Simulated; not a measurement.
Data:

```
CELL_PARAMETERS angstrom
      4.32751     0.00000     0.00000
     -2.16376     3.74774     0.00000
      0.00000     0.00000     5.80249
ATOMIC_POSITIONS crystal
  Ba 0.33333 0.66667 0.25000
  Ba 0.66667 0.33333 0.75000
  F  0.00000 0.00000 0.50000
  F  0.00000 0.00000 0.00000
  F  0.66667 0.33333 0.25000
  F  0.33333 0.66667 0.75000
```

A single point on BaF2 with a change (pressure 3 GPa), its geometry relaxed with PBEsol.

All numbers come from PBEsol (PAW, with spin-orbit coupling). k-mesh 9×9×6 (Γ-centred); smearing 0.05 eV (Fermi–Dirac).

Predict the width of the top valence band.

0.72 eV.

What band gap does the calculation give?

5.86 eV.

What smallest direct gap does the calculation give?

6.06 eV.

Single points use the geometry relaxed with PBEsol. Load acts through the strain it causes; cell and atoms are relaxed under it. No phonon test of stability was made. The cell was made from BaF₂ (space group P6_3/mmc, No. 194; a cell from a computed database, its experimental status unchecked) by this change: pressure 3 GPa.
